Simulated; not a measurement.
The reference is TiSi2 (space group Cmcm, No. 63).

```
CELL_PARAMETERS angstrom
      1.77297    -6.78252     0.00000
      1.77297     6.78252     0.00000
      0.00000     0.00000     3.57969
ATOMIC_POSITIONS crystal
  Si 0.94084 0.05916 0.75000
  Si 0.05916 0.94084 0.25000
  Si 0.25028 0.74972 0.75000
  Si 0.74972 0.25028 0.25000
  Ti 0.60320 0.39680 0.75000
  Ti 0.39680 0.60320 0.25000
```

Cartesian axes are those of the cell as printed.

Computed with an electronic-structure code, PBE, PAW, cutoff 420 eV, no spin-orbit coupling, earlier PAW set.

Base values:

```
Property                           Result
-----------------------------  ----------
Shortest interatomic distance  4.543 bohr
Pressure                          0.0 GPa
```

One thing is altered: the symmetric strain tensor [0.0188 -0.0003 0.0074; -0.0003 0.0063 -0.0043; 0.0074 -0.0043 -0.0003], atoms relaxed at fixed cell.

Problem. What happens to the energy relative to the base, shortest interatomic distance and pressure?

Solution. The energy rises by 6.5 meV/atom; the shortest interatomic distance hardly moves (4.543 bohr against 4.542 bohr); the pressure (mean of the normal stresses, compression positive) goes from zero to -3.0 GPa.

Without a gap, meshes like the base's 14×14×13 leave anisotropic stresses uncertain by several tenths of a GPa, and small strain energies with them. Stability against distortions was not tested. The final runs are not spin-polarised.
